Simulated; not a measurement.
Consider a (001) superlattice of 4 unit cells of SrHfO3 and 4 of KNbO3 (both in the cubic perovskite type), in-plane lattice that of SrHfO3; the last plane of KNbO3 is replaced by that of SrHfO3, so both interfaces are alike; the cell holds Sr4O24Hf5K4Nb3 (SrHfO3 and KNbO3 held in this type, which need not be the stable form; untilted and non-polar, as the cell's symmetry holds it, where a distortion can lie lower).

Level of theory: PBE (plane waves to 420 eV, PAW). Scalar-relativistic, without spin–orbit coupling; the runs are not spin-polarised. Its k-point mesh 9×9×1, Fermi–Dirac width 0.05 eV.

**Question.** Predict its period and gap.

**Answer.** 
| Quantity | Result |
|---|---|
| period | 32.79 Å |
| in-plane lattice vector | 4.150 Å |
| strain of bulk KNbO3 held on this lattice, in plane and along the normal | +3.08 %, then -1.09 % |
| PBE gap of the superlattice by band count | none: with an NbO2 plane replaced by HfO2, the cell is one electron short of filled oxygen bands, so it is a hole-doped metal at this level; this says nothing of the gap of a stoichiometric superlattice |
| band offsets | not given, since the middle of a layer isn't like its bulk (the averaged potential bends, or planes rumple or pair) |
